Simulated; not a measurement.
Input:

End structure of the 1x1 (111) surface of fcc Cu:

```
CELL_PARAMETERS angstrom
      5.13360     0.00000     0.00000
     -1.28340     2.22291     0.00000
      0.00000     0.00000    25.50000
ATOMIC_POSITIONS crystal
  Cu 0.16667 0.66667 0.37817
  Cu 0.66667 0.66667 0.37817
  Cu 0.33333 0.33333 0.45940
  Cu 0.83333 0.33333 0.45940
  Cu 0.00000 0.00000 0.54060
  Cu 0.50000 0.00000 0.54060
  Cu 0.16667 0.66667 0.62183
  Cu 0.66667 0.66667 0.62183
```

Slab: 8 atoms, 6.2 Å thick at the start (thin: gaps and levels are the slab's own); k 6x12x1, smearing 0.1 eV, dipole-corrected; 4 atoms held, the rest relaxed; start symmetry kept, larger cells not searched; no spin, no spin-orbit, no U.

Task: What work function of the top face does PBE give?

Result: 4.77 eV
